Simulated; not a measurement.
Base system: a 15-atom supercell of KNbO₃ in the cubic perovskite structure (space group Pm-3m, No. 221; a = 3.996 Å) at its relaxed geometry.

Method: r2SCAN (PAW; 500 eV plane waves; no spin-orbit coupling).

One neutral defect a cell, atoms relaxed at fixed cell.

One change was made to it. Results:

The largest displacement of a host atom from its site in the perfect cell is 0.06 Å; the pressure goes from zero to 9.1 GPa.

Q: Name the change that was made.
A. Zr on a Nb site
B. K vacancy
C. Te on a O site, symmetric start

A: A, Zr on a Nb site. For comparison, the pressure in the other runs: Te on a O site, symmetric start gives 26.1 GPa; K vacancy gives -0.7 GPa.

The magnetic state is the one reached from the starting moments; the real material's order can differ, and small cells can't hold many antiferromagnetic ones. In so small a cell the defect repeats every few ångströms: this is an ordered compound, not a dilute defect. The mesh was chosen for an insulator and is coarse for the gapless case. Defects with a symmetric start kept the site's symmetry and may sit on a saddle; the others started slightly shaken. Starting moments died away, wholly or in part, for Zr on a Nb site and Te on a O site; another magnetic solution may exist. No Hubbard U is applied, and correlation can decide whether such a compound is a metal. Many cubic perovskites are stable only at high temperature; tilts and polar distortions were not tested. This is not the structure that KNbO3 has at room temperature and ambient pressure.
